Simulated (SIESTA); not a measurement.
Worked example: self-consistent single point of Sr (Fm-3m, 1 atom in the cell) in SIESTA.

Method of the run: SIESTA with GGA PBEsol, numerical atomic orbitals DZP, PseudoDojo PBEsol standard norm-conserving potentials (rewritten from UPF to PSML).

```
Sr
1.0
    0.00000     3.03361     3.03361
    3.03361     0.00000     3.03361
    3.03361     3.03361     0.00000
Sr
1
Direct
  0.00000   0.00000   0.00000
```

Reference input (self-consistent single point, DFT, GGA PBE, numerical atomic orbitals DZP, PseudoDojo PBE standard norm-conserving potentials (rewritten from UPF to PSML)): XC.functional = GGA; XC.authors = PBE; potentials = PseudoDojo PBE standard; PAO.BasisSize = DZP; PAO.EnergyShift = 0.01 Ry; MeshCutoff = 350 Ry; kgrid.MonkhorstPack = 8 8 8; OccupationFunction = FD; ElectronicTemperature = 0.1 eV; MaxSCFIterations = 150; SCF.Mixer.Method = Pulay; SCF.Mixer.Weight = 0.1. This run's input differs from it in these lines:

```diff
@@ -1,2 +1,2 @@
-# files in the folder: Sr.psml (PseudoDojo PBE standard)
+# files in the folder: Sr.psml (PseudoDojo PBEsol standard)
 SystemName  Sr
@@ -21,3 +21,3 @@
 XC.functional                GGA
-XC.authors                   PBE
+XC.authors                   PBEsol
 PAO.BasisSize                DZP
```

The program printed (abridged):

```
        iscf     Eharris(eV)        E_KS(eV)     FreeEng(eV)     dDmax    Ef(eV) dHmax(eV)
   scf:    1     -927.865780     -929.305402     -929.330813  0.439570 -2.771519  2.108806
   scf:    2     -929.332194     -929.318889     -929.344234  0.018828 -2.781053  1.845149
   scf:    3     -929.395842     -929.361240     -929.386275  0.117987 -2.843811  0.022574
   scf:    4     -929.360784     -929.361040     -929.386040  0.011090 -2.851146  0.143662
   scf:    5     -929.361470     -929.361275     -929.386283  0.007556 -2.847409  0.005421
mix: Pulay -- inversion failed, > SVD [rank/size] 2 / 4
   scf:    6     -929.361275     -929.361275     -929.386283  0.000296 -2.847257  0.000076
mix: Pulay -- inversion failed, > SVD [rank/size] 2 / 5
   scf:    7     -929.361275     -929.361275     -929.386283  0.000003 -2.847255  0.000056
SCF Convergence by DM+H criterion
max |DM_out - DM_in|         :     0.0000027299
max |H_out - H_in|      (eV) :     0.0000557576
SCF cycle converged after 7 iterations

Using DM_out to compute the final energy and forces

siesta: E_KS(eV) =             -929.3613

siesta: E_KS - E_eggbox =      -929.3613

siesta: Atomic forces (eV/Ang):
     1   -0.000000   -0.000000   -0.000000
   Tot   -0.000000   -0.000000   -0.000000
   Max    0.000000
   Res    0.000000    sqrt( Sum f_i^2 / 3N )
   Max    0.000000    constrained

Stress tensor Voigt[x,y,z,yz,xz,xy] (kbar):      -22.58      -22.58      -22.58       -0.00       -0.00       -0.00
(Free)E + p*V (eV/cell)     -928.5993
Target enthalpy (eV/cell)     -929.3863

siesta: Program's energy decomposition (eV):
siesta: FreeEng =      -929.386283

siesta: Stress tensor (static) (eV/Ang**3):
siesta:    -0.014095   -0.000001   -0.000001
siesta:    -0.000001   -0.014095   -0.000001
siesta:    -0.000001   -0.000001   -0.014095

siesta: Cell volume =         55.835073 Ang**3

siesta: Pressure (static):
siesta:                Solid            Molecule  Units
siesta:           0.00015351          0.00015351  Ry/Bohr**3
siesta:           0.01409496          0.01409496  eV/Ang**3
siesta:          22.58260786         22.58260786  kBar
```

The run converged in 7 iterations. Against the reference run the pressure goes from 3.01 to 2.26 GPa.

The starting cell comes from a database of computed structures (which also holds hypothetical and non-ambient phases and stackings), without a prior relaxation at this level. The DZP basis generated here has only 9 functions and no d orbitals, which Sr needs for its bonding. The pressures of 2 to 3 GPa are therefore mostly a basis error and don't show that the cell is really compressed; only the shift between the two functionals is of use.
